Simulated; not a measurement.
# What Mg → Ca does to Mg

Take Mg in the hcp (Mg type) structure (space group P6_3/mmc, No. 194; a = 3.166 Å, c = 5.188 Å) as the base.

Perturbation: Ca takes the place of Mg on all its sites; the structure is relaxed again.

Level of theory: plane-wave PAW DFT at the PBEsol level (unnamed code 420 eV), spin-orbit coupling left out, earlier PAW set. k-mesh 14×14×8 (Γ-centred); smearing 0.05 eV (Fermi–Dirac), for the changed cell.

```json
{
  "volume_per_atom": "40.76 Å³ (base 22.52 Å³)",
  "density": "1.63 g/cm³ (base 1.79 g/cm³)",
  "lattice_parameter_a": "3.849 Å (base 3.166 Å)",
  "c/a ratio": "1.651 (base 1.639)",
  "space_group": "P6_3/mmc (No. 194) (base P6_3/mmc (No. 194))",
  "shortest_interatomic_distance": "3.849 Å (base 3.166 Å)",
  "band_gap": "zero (base zero)"
}
```

Final structure:

```xyz
2
Lattice="3.8490 0.0000 0.0000 -1.9245 3.3333 0.0000 0.0000 0.0000 6.3543" Properties=species:S:1:pos:R:3 pbc="T T T"
Ca     0.0000     2.2222     4.7657
Ca     1.9245     1.1111     1.5886
```

The c/a ratios are not converged with the k-mesh: Mg relaxes to a = 3.188 Å, c = 5.113 Å on a 12×12×6 mesh, against 3.166 Å and 5.188 Å on the 17×17×9 mesh used here. The small difference in c/a between Mg and Ca is therefore not resolved; the growth in volume is.

Stability against distortions was not tested. This is not the structure that Ca has at room temperature and ambient pressure.
